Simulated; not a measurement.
(Si)1/(GaP)15 zinc blende (110) superlattice on Si, space group Pmm2.

```xyz
32
Lattice="3.8690 0.0000 0.0000 0.0000 5.4673 0.0000 0.0000 0.0000 31.2284" Properties=species:S:1:pos:R:3 pbc="T T T"
Si     0.0000    -0.1119     0.0000
Si     1.9345     1.2197     0.0000
Ga     1.9345     2.6691     1.9177
P      0.0000     4.0794     1.9128
Ga     0.0000     0.0220     3.8691
P      1.9345     1.3937     3.9180
Ga     1.9345     2.7460     5.8634
P      0.0000     4.1204     5.8270
Ga     0.0000     0.0120     7.7883
P      1.9345     1.3858     7.8096
Ga     1.9345     2.7451     9.7598
P      0.0000     4.1197     9.7467
Ga     0.0000     0.0108    11.7034
P      1.9345     1.3850    11.7101
Ga     1.9345     2.7447    13.6621
P      0.0000     4.1190    13.6591
Ga     0.0000     0.0107    15.6142
P      1.9345     1.3849    15.6142
Ga     1.9345     2.7447    17.5663
P      0.0000     4.1190    17.5693
Ga     0.0000     0.0108    19.5250
P      1.9345     1.3850    19.5183
Ga     1.9345     2.7451    21.4686
P      0.0000     4.1197    21.4817
Ga     0.0000     0.0120    23.4402
P      1.9345     1.3858    23.4188
Ga     1.9345     2.7460    25.3650
P      0.0000     4.1204    25.4014
Ga     0.0000     0.0220    27.3593
P      1.9345     1.3937    27.3104
Ga     1.9345     2.6691    29.3107
P      0.0000     4.0794    29.3157
```

All values below come from PBE (plane waves to 420 eV, PAW). No spin–orbit coupling; PBE gaps are too small against experiment. Its k-point mesh 6×5×1, Fermi–Dirac width 0.01 eV.

Task: List the levels next to the gap at Γ of this cell's own (folded) zone, from the top of the valence band (the table ends after a fixed count of bands, which can cut a degenerate set).

Result: 
| band | E − E_v (eV) |
|---|---|
| v4 | -0.127 |
| v3 | -0.127 |
| v2 | -0.072 |
| v1 | 0.000 |
| c1 | 1.330 |
| c2 | 1.540 |
| c3 | 1.652 |
| c4 | 1.753 |
